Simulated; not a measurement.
## What biaxial strain −0.86 %, plane normal [001], relaxed out of plane does to GeS

The reference is GeS in the GeS type structure (space group Pnma, No. 62; a = 10.098 Å, b = 3.644 Å, c = 4.020 Å; layered, stacked along the Cartesian x axis). Axes: x, y, z lie along a, b, c of the conventional cell.

Modification: biaxial strain −0.86 %, plane normal [001], relaxed out of plane (Cartesian); in-plane vectors clamped, the third vector and the atoms free.

Calculations: PBEsol-D3(BJ) (PAW, no spin-orbit coupling), earlier PAW set. k-mesh 9×4×8 (Γ-centred); smearing 0.05 eV (Fermi–Dirac), for the changed cell.

The volume per atom falls by 0.13 Å³ to 18.36 Å³ and the space group stays Pnma (No. 62). The shortest interatomic distance falls by 0.007 Å (2.436 Å → 2.429 Å) and the pressure (mean of the normal stresses, compression positive) goes from zero to 5.5 kbar. The band gap goes up by 0.06 eV (0.56 eV → 0.62 eV) (an upper bound: an edge found on the path is not a true extremum; the base alone) and the out-of-plane strain comes out as +1.02 %. The ratio −ε⊥/ε∥ amounts to 1.18 and the mean in-plane stress (compression positive) amounts to +0.8 GPa.

Final structure (turned so that z lies along the plane normal):

```xyz
8
Lattice="3.6128 0.0000 0.0000 0.0000 10.0112 0.0000 0.0000 0.0000 4.0608" Properties=species:S:1:pos:R:3 pbc="T T T"
Ge     0.9032     8.8615     0.4721
Ge     2.7096     6.1553     2.5025
Ge     2.7096     1.1497     3.5887
Ge     0.9032     3.8559     1.5583
S      0.9032     1.4570     1.9944
S      2.7096     3.5486     4.0248
S      2.7096     8.5542     2.0664
S      0.9032     6.4626     0.0360
```

Stability against distortions was not tested. The program warned that a D3 coordination switch lies within reach, so dispersion energies are less smooth here.
